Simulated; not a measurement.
# LaMoN3, element substitutions

The reference is LaMoN3 (space group R3c, No. 161; a = 5.650 Å, c = 13.775 Å (hexagonal axes); a cell from a computed database, its experimental status unchecked).

Each row replaces one element on all its sites; cell and atoms are relaxed.

The values are results of DFT with PBEsol, PAW potentials and a 420 eV plane-wave cutoff, spin-orbit coupling left out, not measurements.

| variant | band gap | shortest interatomic distance |
|---|---|---|
| base | 1.07 eV | 1.862 Å |
| N → Sb | zero | 2.695 Å |
| Mo → W | ___ | ___ |
| Mo → Ni | zero | 1.823 Å |

### Question
Some entries are withheld; estimate them.

### Answer

- Mo → W, band gap: 0.99 eV
- Mo → W, shortest interatomic distance: 1.897 Å

With Sb and W present, leaving out spin-orbit coupling can change the band edges. No phonon test of stability was made. As relaxed here, LaMoSb3 and LaNiN3 are hypothetical phases, not in the database extracts checked. For LaWN3 in this form, whether it has been made was not checked. Starting moments died away, wholly or in part, for Mo → Ni; another magnetic solution may exist. The final runs are not spin-polarised. LaMoSb3 (to R-3c) and LaNiN3 (to R3m) changed shape or symmetry markedly on relaxing and may have left the parent's structure type. LaMoSb3 has a high density of states at the Fermi level and may be magnetic at this level. A zero or small gap of LaMoSb3 can be the functional's error rather than a property of the material.
